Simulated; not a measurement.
Functionals compared on H on the 1x1 (0001) surface of TiB2 (cut with top plane 2 B), one in a 2x2 cell, started at the site 'top B', in the program (plane waves, PAW). The structure was relaxed with PBE; the other rows are single points on it, each with its references at the same level. Cutoff 420 eV (500 eV for r2SCAN).

Model: 45-atom slab, 9.5 Å thick at the start under the adsorbate (thin: gaps and levels are the slab's own), 5x5x1 mesh, Fermi-Dirac 0.1 eV, dipole correction, 20 atoms held, the rest relaxed; held to the start's symmetry, so lower structures may exist; no spin, no spin-orbit, no U, no dispersion correction. At the end it is bonded to B. In PBE it is, or lies within 0.03 eV of, the lowest of the starts that converged. These notes are the PBE run's. Adsorption energies are against ½ H2(g). A negative adsorption energy means that the adsorbate is more stable on the surface than in its reference.

```tsv
functional	adsorption energy (eV)	work function of the top face (eV)	change of the work function (eV)	rough cost of the single point
PBE	-0.89	5.65	-0.39	–
RPBE	-0.76	5.56	-0.38	roughly 90 core-seconds
r2SCAN	___	___	___	very roughly 3 core-minutes
```

Q: Complete the blanks.

A: 
- r2SCAN, adsorption energy (eV): -0.91
- r2SCAN, work function of the top face (eV): 5.75
- r2SCAN, change of the work function (eV): -0.43

The program is a quantum-chemistry and plane-wave code.
